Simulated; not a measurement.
# Input and output of a self-consistent single point for a (001) slab of Ag (cut from a parent of space group no. 225; 4 atoms in the cell) (unnamed code)

Method: PBE, PAW files (plane waves; the unnamed code).

Input:

Unnamed-code input:
```yaml
# Ag
crystal:
  lattice:
    - [2.906527, 0.000000, 0.000000]
    - [-2.906527, 2.906527, 0.000000]
    - [0.000000, 0.000000, 20.165700]
  atoms:
    - { symbol: Ag, position: [0.000000, 0.000000, 0.449040] }
    - { symbol: Ag, position: [0.000000, 0.500000, 0.347124] }
    - { symbol: Ag, position: [0.000000, 0.000000, 0.652876] }
    - { symbol: Ag, position: [0.000000, 0.500000, 0.550960] }
basis:
  ecutwfc: 420.0
kpoints:
  mp_grid: { grid: [14, 14, 1] }
hamiltonian:
  xc: pbe
  pseudopotentials: { paw: { folder: ./paw }, kind: paw }
scf:
  occupations: { method: fermi_dirac, width: 0.1 }
output:
  forces: true
  eigenvalues: true
  stress: true
```

Output, abridged:

```
WARN dft: RAYON_NUM_THREADS=1 ignored (pool sized by the plan → 1); use --threads N
Pseudopotentials: kind: paw
Pseudopotential: Ag, paw, valence charge 19
Crystal: 4 atoms, lattice volume = 170.358 Å³
Basis set: ecut = 420 eV, 3287 PW (Γ), exchange–correlation on 40×60×270 points (8 copies of the dense FFT grid, shifted against one another)
Bands: 46, of which v1, the nominal top of the filled ones, is band 38 counted from 1 (37 counted from 0)
Symmetry: 16 space group operations
Space group: P4/nmm (ITA 129), of the structure as read, at distance tolerance 5.5e-5 Å
k-points: 36 of 196
Initial density: superposition of atomic densities (neutral atoms: chi_scale 0, normalization atom)
Initial wavefunctions: pseudopotential atomic-orbital guess
Eigensolver: davidson
Functional: x = pbe(κ = 0.804, μ = 0.2195149727645171), c = pbe(β = 0.06672455060314922)
SCF iter   1: F=—  HF=-30362.386883 eV  |F-HF|=—  |Δ(HF+E_count)|=         —  Δρ=3.83e-2  dr2=3.00e0  ethr=3.10e-3  ⟨swp⟩=7.7  Hψ=6943  notcnv=0  defer=5
all-band conjugate gradients solve this SCF's bands
preconditioner: auto → LDOS
SCF iter   2: F=—  HF=-30362.913803 eV  |F-HF|=—  |Δ(HF+E_count)|=   5.27e-1  Δρ=5.45e-2  dr2=4.33e0  ethr=3.10e-3  ⟨swp⟩=2.9  Hψ=3942  notcnv=0  defer=60
SCF iter   3: F=—  HF=-30361.608109 eV  |F-HF|=—  |Δ(HF+E_count)|=    1.31e0  Δρ=7.90e-3  dr2=7.35e-2  ethr=3.10e-3  ⟨swp⟩=2.4  Hψ=3132  notcnv=0  defer=57
SCF iter   4: F=—  HF=-30361.593383 eV  |F-HF|=—  |Δ(HF+E_count)|=   1.47e-2  Δρ=7.55e-4  dr2=1.12e-3  ethr=9.67e-5  ⟨swp⟩=2.0  Hψ=3398  notcnv=0  defer=60
SCF iter   5: F=—  HF=-30361.593655 eV  |F-HF|=—  |Δ(HF+E_count)|=   2.73e-4  Δρ=6.43e-4  dr2=8.51e-4  ethr=1.47e-6  ⟨swp⟩=3.2  Hψ=3473  notcnv=0  defer=60
SCF iter   6: F=—  HF=-30361.593459 eV  |F-HF|=—  |Δ(HF+E_count)|=   1.97e-4  Δρ=8.86e-5  dr2=1.56e-5  ethr=1.12e-6  ⟨swp⟩=2.0  Hψ=2448  notcnv=0  defer=60
SCF iter   7: F=—  HF=-30361.593422 eV  |F-HF|=—  |Δ(HF+E_count)|=   3.73e-5  Δρ=4.70e-5  dr2=4.36e-6  ethr=2.06e-8  ⟨swp⟩=2.5  Hψ=2829  notcnv=0  defer=60
SCF iter   8: F=—  HF=-30361.593422 eV  |F-HF|=—  |Δ(HF+E_count)|=   1.33e-7  Δρ=1.35e-5  dr2=2.79e-7  ethr=5.73e-9  ⟨swp⟩=2.0  Hψ=2386  notcnv=0  defer=60
SCF iter   9: F=-30361.593422 eV  HF=-30361.593422 eV  |F-HF|=6.37e-10  |Δ(HF+E_count)|=   1.41e-7  Δρ=2.74e-6  dr2=1.54e-8  ethr=1.32e-10  ⟨swp⟩=12.6  Hψ=7616  notcnv=0
SCF 1 converged in 9 iterations: F = -30361.593422 eV  dr2 = 1.54e-8
SCF converged after 9 iterations
Free energy (F): -30361.593422 eV
Harris-Foulkes:  -30361.593422 eV  (|F-HF|=6.37e-10)
Internal energy: -30361.554045 eV  (E = F + TS)
E sigma→0 (E₀):  -30361.573733 eV
Entropy (-TS):   -0.039377 eV (-9.844 meV/atom)
Fermi energy:    4.414443 eV
--- Per-component energies (eV) ---
  E_band       = -1907.664423
  E_kinetic    = 1870.594215
  E_local      = -83740.337612  (includes V_loc(G=0)·N_el)
  E_nonlocal   = 127.856145
  E_hartree    = 41320.336592
  E_xc         = -634.151462
  E_vxc        = -802.305732  (∫ρ·V_xc dr)
  E_paw        = -15823.622536  (= ΣΔE_a)
  E_vpaw       = -2004.155852  (= ΣTr[D̂ρ^β])
  E_aug_tail   = 0.001526  (compensation charges beyond the density's cutoff)
  E_ewald      = 26517.769088
  E_smearing   = -0.039377  (= −TS)
  E_closure    = -0.000000  (closes the sum)
  Σ components = -30361.593422   (vs F -30361.593422, Δ=0.00e0)
--- Forces (eV/Å), atoms counted from 1 ---
  atom   1  Ag     0.00000000     0.00000000    -0.12255968
  atom   2  Ag    -0.00000000     0.00000000    -0.02732857
  atom   3  Ag     0.00000000     0.00000000     0.02732857
  atom   4  Ag    -0.00000000     0.00000000     0.12255968
  max |Σ_I F_I| component: 0.00e0 eV/Å
--- Stress (GPa, compression-positive) ---
       -0.247305      -0.000000      -0.000000
       -0.000000      -0.247305       0.000000
       -0.000000       0.000000       0.395248
  P = ⅓ Tr σ = -0.0331 GPa (-0.331 kbar)
  The stress holds the Pulay correction. Without it, at fixed plane waves, as pw.x and ABINIT print it: P = -0.0651 GPa
--- Band table (eV; the first three rows and the last of 36) ---
  k-point 0: bands = ["-87.5502", "-87.5398", "-87.2523", "-87.2522", "-51.0580", "-50.9921", "-50.9921", "-50.9866", "-50.9628", "-50.9628", "-50.7183", "-50.7172", "-50.6961", "-50.6961", "-50.6960", "-50.6960", "-2.7664", "-1.7795", "-1.6304", [...]
  k-point 1: bands = ["-87.5498", "-87.5396", "-87.2520", "-87.2520", "-51.0571", "-50.9999", "-50.9914", "-50.9830", "-50.9669", "-50.9628", "-50.7180", "-50.7170", "-50.6999", "-50.6999", "-50.6958", "-50.6957", "-2.6673", "-1.7211", "-1.5791", [...]
  k-point 2: bands = ["-87.5487", "-87.5393", "-87.2513", "-87.2513", "-51.0549", "-51.0139", "-50.9893", "-50.9807", "-50.9780", "-50.9629", "-50.7170", "-50.7165", "-50.7108", "-50.7105", "-50.6950", "-50.6950", "-2.3897", "-1.6148", "-1.3832", [...]
  k-point 35: bands = ["-87.5344", "-87.5344", "-87.2419", "-87.2419", "-51.0724", "-51.0724", "-51.0295", "-51.0295", "-51.0039", "-51.0039", "-50.7680", "-50.7680", "-50.7677", "-50.7677", "-50.7086", "-50.7086", "-1.6711", "-1.6711", "-1.5266", [...]
```

The run converged in 9 iterations.

The starting cell has typed, rounded lattice constants, without a prior relaxation at this level. The slab is cut from that crystal, and its faces are unrelaxed. Its lattice was rescaled by up to half a per cent.
